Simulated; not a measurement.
What one layer a cell, next layer shifted by a/√3 one way, start R-3m does to Bi2Te3

Take Bi₂Te₃ in the Bi2Te3 type structure (space group R-3m, No. 166; a = 4.3871 Å, c = 30.2858 Å (hexagonal axes)) as the base.

One thing is altered: the layers are restacked (one layer a cell, next layer shifted by a/√3 one way, start R-3m; a/√3 is a third of the long diagonal of a hexagonal layer's cell, and shifts in brackets are in units of the in-plane vectors) and relaxed.

Computed with an electronic-structure code, PBE-D3(BJ), PAW, cutoff 420 eV, scalar-relativistic without spin-orbit coupling. Γ-centred 9×9×9 mesh, Fermi–Dirac width 0.05 eV.

```csv
quantity,base,changed,shift
density,7.90 g/cm³,7.18 g/cm³,-0.72 g/cm³
lattice parameter a,4.387 Å,4.342 Å,-0.045 Å
c/a ratio,6.903,7.836,+0.933
shortest interatomic distance,3.068 Å,3.057 Å,-0.011 Å
energy relative to the base (σ→0),0 meV/atom,+45 meV/atom,+45 meV/atom
band gap,0.26 eV,0.68 eV,+0.42 eV
"gap character (in this cell's own zone, which can be folded)",direct at Γ,"indirect, T–H₂ (25 % along) → Γ",–
width of the top valence band,1.60 eV,0.89 eV,-0.71 eV
gap between layers,–,3.75 Å,–
```

Final structure:

```yaml
crystal:
  lattice:
    - [2.17106, 1.25346, 11.34143]
    - [-2.17106, 1.25346, 11.34143]
    - [0.00000, -2.50692, 11.34143]
  atoms:
    - { symbol: Te, position: [0.05508, 0.05508, 0.05508] }
    - { symbol: Bi, position: [0.77319, 0.77319, 0.77319] }
    - { symbol: Te, position: [0.50000, 0.50000, 0.50000] }
    - { symbol: Bi, position: [0.22681, 0.22681, 0.22681] }
    - { symbol: Te, position: [0.94492, 0.94492, 0.94492] }
```

With Bi and Te present, leaving out spin-orbit coupling can change the band edges. Stability against distortions was not tested. The zero or small gap of Bi2Te3 can change with the level of theory.
